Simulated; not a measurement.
Consider PtSe₂ in the CdI2 type structure (space group P-3m1, No. 164; a = 3.739 Å, c = 4.635 Å; layered; relaxed with 0.1 eV smearing). Axes: x lies along a and z along c of the hexagonal cell.

Structures relaxed with DFT with PBEsol-D3(BJ), PAW potentials and a 420 eV plane-wave cutoff, no spin-orbit coupling.

Base:

Simulated powder pattern, Co Kα, λ = 1.79026 Å (kinematic, ideal powder, no thermal factors, no anomalous dispersion; the 14 strongest lines at most, above 2 %, up to 2θ = 90°):

| 2θ (°) | I/Imax (%) | hkl |
|---|---|---|
| 22.27 | 33 | (001) |
| 32.10 | 18 | (100) |
| 39.42 | 100 | (011) |
| 56.72 | 44 | (102) |
| 57.22 | 36 | (110) |
| 62.17 | 14 | (111) |
| 67.14 | 2.5 | (200) |
| 70.81 | 3.5 | (003) |
| 71.71 | 18 | (201) |
| 79.88 | 9.8 | (103) |
| 84.83 | 15 | (022) |

After one change:

Simulated powder pattern, Co Kα, λ = 1.79026 Å (kinematic, ideal powder, no thermal factors, no anomalous dispersion; the 14 strongest lines at most, above 2 %, up to 2θ = 90°):

```
2θ (°)  I/Imax (%)
------  ----------
22.50           32
32.10           18
39.55          100
57.13           43
57.22           36
62.27           14
67.14          2.6
71.64          3.5
71.80           19
80.67          9.4
85.18           15
```

**Question.** Which change produced these results?
(A) uniaxial strain ε_zz = −2.00 %
(B) uniaxial strain ε_zz = −1.50 %
(C) uniaxial strain ε_zz = −1.00 %
(D) uniaxial strain ε_zz = +0.50 %

**Answer.** C, uniaxial strain ε_zz = −1.00 %. Its volume per atom is 18.51 Å³ against 18.70 Å³, and its space group is P-3m1 (No. 164).

No phonon test of stability was made. The final runs are not spin-polarised.
